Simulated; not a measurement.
# BN (P6₃/mmc, No. 194; start mp-7991): band gap by level of theory

This is a layered BN with N atoms directly above N atoms and B atoms above the centres of the neighbouring layer's rings. It is not the usual stacking of hexagonal BN, which has B above N and the same space group.

No measured value is used here.

```
level (code)         value (eV)  cell (Å³/atom)
-------------------  ----------  --------------
LDA               3.46            9.50
PBE               4.21           12.28
PBEsol            4.13           10.94
PBE-D3(BJ)        3.63            9.65
PBE-D4            3.57            9.55
```

Computed values are for a static lattice.  LDA, PBE, PBEsol, PBE-D3(BJ), PBE-D4: the gap is read on the k mesh or supercell of the run alone and can be too large. LDA, PBE, PBEsol, PBE-D3(BJ), PBE-D4: the relaxation could not lower the start's symmetry, so the cell can be a saddle point above a distorted one. Each level is taken at its own relaxed cell. The program's density-functional and Hartree–Fock values are scalar-relativistic unless marked +SOC, with PAW data made under PBE.

A start named mp-… is a Materials Project structure, which can be a computed phase never made.

The program is an electronic-structure code.
